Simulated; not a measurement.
Functionals compared on a 2x2 cell of the clean (100) surface of fcc Cu, in the program (plane waves, PAW). The structure was relaxed with PBE; the other rows are single points on it. Cutoff 420 eV (500 eV for r2SCAN).

Slab: 16 atoms, 5.3 Å thick at the start (thin: gaps and levels are the slab's own); k 6x6x1, smearing 0.1 eV, dipole-corrected; 8 atoms held, the rest relaxed; held to the start's symmetry, so lower structures may exist; no spin, no spin-orbit, no U. These notes are the PBE run's.

| functional | work function of the top face (eV) | rough cost of the single point |
|---|---|---|
| PBE | 4.55 | – |
| RPBE | ___ | around 2.1 core-minutes (rough) |
| r2SCAN | 4.54 | very roughly 4 core-minutes |

What belongs in the gaps?


- RPBE, work function of the top face (eV): 4.37

The program is a code for electronic structure.
